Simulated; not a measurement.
# AgI: stacking variants

The reference is AgI (space group P6_3mc, No. 186; a polymorph of I–Ag–Ag–I layers stacked along the Cartesian z axis, not the common wurtzite β-AgI, which has the same space group).

```xyz
8
Lattice="4.4352 0.0000 0.0000 -2.2176 3.8410 0.0000 0.0000 0.0000 14.6108" Properties=species:S:1:pos:R:3 pbc="T T T"
Ag     0.0000     0.0000     4.6980
Ag     0.0000     0.0000    12.0035
Ag     2.2176     1.2803     6.2638
Ag     0.0000     2.5607    13.5692
I      0.0000     0.0000     0.2686
I      0.0000     0.0000     7.5740
I      2.2176     1.2803     3.3805
I      0.0000     2.5607    10.6859
```

Each stacking is fully relaxed; a/√3 is a third of the long diagonal of a hexagonal layer's cell, and shifts in brackets are in units of the in-plane vectors.

Levels (PAW): PBE-D3(BJ) (420 eV, no SOC); r2SCAN (500 eV, no spin-orbit coupling); HSE06 (420 eV, no spin-orbit coupling); PBE+SOC (420 eV, spin-orbit coupling included).

Band gaps by level, all at the geometries relaxed with PBE-D3(BJ):

```json
[
 {"case": "base", "PBE-D3(BJ)": "1.45 eV", "r2SCAN": "1.90 eV", "HSE06": "2.48 eV", "PBE+SOC": "1.16 eV"},
 {"case": "one layer a cell, next layer shifted by a/√3 one way, start R-3m", "PBE-D3(BJ)": "1.43 eV", "r2SCAN": "[?]", "HSE06": "2.45 eV", "PBE+SOC": "[?]"},
 {"case": "one layer a cell, next layer not shifted, start P-3m1", "PBE-D3(BJ)": "1.44 eV", "r2SCAN": "[?]", "HSE06": "[?]", "PBE+SOC": "1.16 eV"}
]
```

### Question
Complete the table.

### Answer

- one layer a cell, next layer shifted by a/√3 one way, start R-3m, r2SCAN: 1.86 eV
- one layer a cell, next layer shifted by a/√3 one way, start R-3m, PBE+SOC: 1.17 eV
- one layer a cell, next layer not shifted, start P-3m1, r2SCAN: 1.89 eV
- one layer a cell, next layer not shifted, start P-3m1, HSE06: 2.47 eV

Single points use the geometry relaxed with PBE-D3(BJ). HSE06 was sampled on its mesh, a few special points and the semilocal edge points, so its gap is an upper bound. The spin-orbit shifts are approximate. Spin-orbit coupling, missing from the scalar runs, can matter with I. Stability against distortions was not tested.
